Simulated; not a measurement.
Start from VPbO3 in the cubic perovskite structure (space group Pm-3m, No. 221; a = 3.8448 Å; a cell from a computed database, its experimental status unchecked).

Calculations: PBEsol, no SOC.

Base values:

The volume per atom comes out as 11.37 Å³.

Perturbation: a hydrostatic pressure of 5 GPa.

Problem. How does this affect the volume per atom?

Solution. The volume per atom falls by 0.26 Å³ to 11.11 Å³.

Load acts through the strain it causes; cell and atoms are relaxed under it. No phonon test of stability was made. Competing high-pressure phases were not computed. Seeded moments were not kept for the base. No Hubbard U is applied, and correlation can decide whether such a compound is a metal. All final runs are without spin polarisation. An odd electron count without spin: VPbO3. Many cubic perovskites are stable only at high temperature; tilts and polar distortions were not tested.
